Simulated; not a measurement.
Base system: CdTe in the zinc blende structure (space group F-43m, No. 216; a = 6.618 Å). Axes: x, y, z lie along the cube axes.

Method: PBE (PAW; 420 eV plane waves; no spin-orbit coupling).

Before the change:

The electron mass is 0.053 mₑ (at Γ) and the pressure is 0.00 GPa. The valence-band top at Γ comes out as 0.00, 0.00, 0.00 eV.

Modification: compressive biaxial strain of 1.25 % in the plane normal to [111], as in epitaxy on a mismatched substrate; the out-of-plane cell vector and the atoms relax.

### Question
How does this affect the energy relative to the base, electron mass, pressure, valence-band top at Γ and ratio −ε⊥/ε∥?

### Answer
The energy rises by 2.4 meV/atom; the electron mass becomes 0.056 mₑ (at Γ) (base: 0.053 mₑ (at Γ)); the pressure (mean of the normal stresses, compression positive) goes from zero to 0.57 GPa; the valence-band top at Γ (three highest levels, from the VBM) goes from 0.00, 0.00, 0.00 eV to 0.00, 0.00, -0.11 eV; the ratio −ε⊥/ε∥ comes out as 0.77.

Spin-orbit coupling, missing from the scalar runs, can matter with Te. The levels and masses belong to the bands next to the band gap. Masses are band curvatures over ±0.01 Å⁻¹ around the edge. Stability against distortions was not tested.
